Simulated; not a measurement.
CuI: response to strain

The parent structure is CuI in the wurtzite structure (space group P6_3mc, No. 186; a = 4.187 Å, c = 6.898 Å). Axes: x lies along a and z along c of the hexagonal cell.

Strains are applied to the cell and any free atomic positions relax; under biaxial strain the out-of-plane vector relaxes too.

Calculations: PBEsol (PAW; 420 eV plane waves; scalar-relativistic without spin-orbit coupling).

Notes on the quantities. pressure: mean of the normal stresses, compression positive; energy relative to the base: free energy F.

```tsv
case	pressure	energy relative to the base	space group	electron mass
base	0.00 GPa	0 meV/atom	P6_3mc (No. 186)	0.13 mₑ along c, 0.15 mₑ across (at Γ)
biaxial strain −0.51 %, plane normal [001], relaxed out of plane	[?]	–	P6_3mc (No. 186)	[?]
isotropic strain −5.51 %	12.97 GPa	+139 meV/atom	P6_3mc (No. 186)	0.14 mₑ along c, 0.17 mₑ across (at Γ)
uniaxial strain ε_xx = +5.81 %	-2.37 GPa	+18 meV/atom	Cmc2_1 (No. 36)	0.15 mₑ along y, 0.14 mₑ across (at Γ)
uniaxial strain ε_yy = +2.49 %	-1.12 GPa	+3.5 meV/atom	Cmc2_1 (No. 36)	0.14 mₑ along z, 0.15 mₑ across (at Γ)
uniaxial strain ε_yy = +3.86 %	-1.67 GPa	+8.4 meV/atom	Cmc2_1 (No. 36)	0.15 mₑ along x, 0.14 mₑ across (at Γ)
tensor shear ε_yz = −1.19 %	0.00 GPa	+0.6 meV/atom	Cm (No. 8)	0.13 mₑ along z, 0.15 mₑ across (at Γ)
```

**Question.** What belongs in the blanks?

**Answer.** 
- biaxial strain −0.51 %, plane normal [001], relaxed out of plane, pressure: 0.30 GPa
- biaxial strain −0.51 %, plane normal [001], relaxed out of plane, electron mass: 0.13 mₑ out of plane, 0.15 mₑ in plane (at Γ)

With I present, leaving out spin-orbit coupling can change the band edges. The levels and masses belong to the bands next to the band gap. Masses are band curvatures over ±0.01 Å⁻¹ around the edge. Stability against distortions was not tested. The final runs are not spin-polarised. This is not the structure that CuI has at room temperature and ambient pressure.
